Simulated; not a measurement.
The reference is KBr in the rock salt structure (space group Fm-3m, No. 225; a = 6.705 Å). Axes: x, y, z lie along the cube axes.

Method: PBE, PAW, cutoff 420 eV, spin-orbit coupling left out.

Before the change:

- Electron mass = 0.39 mₑ (at Γ)
- Band gap = 4.31 eV
- Pressure = 0.00 GPa

Perturbation: compressive biaxial strain of 2.50 % in the plane normal to [111], as in epitaxy on a mismatched substrate; the out-of-plane cell vector and the atoms relax.

**Question.** Estimate the effect on the electron mass.

**Answer.** The electron mass goes from 0.39 mₑ (at Γ) to 0.38 mₑ (at Γ).

**Question.** What does the calculation give for the out-of-plane strain after the change?

**Answer.** The out-of-plane strain amounts to +2.40 %.

**Question.** Estimate the effect on the band gap.

**Answer.** The band gap goes up by 0.02 eV (4.31 eV → 4.33 eV).

**Question.** What does the calculation give for the pressure after the change?

**Answer.** The pressure (mean of the normal stresses, compression positive) goes from zero to 0.37 GPa.

**Question.** Predict the new energy relative to the base.

**Answer.** The energy grows by 3.2 meV/atom.

Masses are band curvatures over ±0.01 Å⁻¹ around the edge. Stability against distortions was not tested.
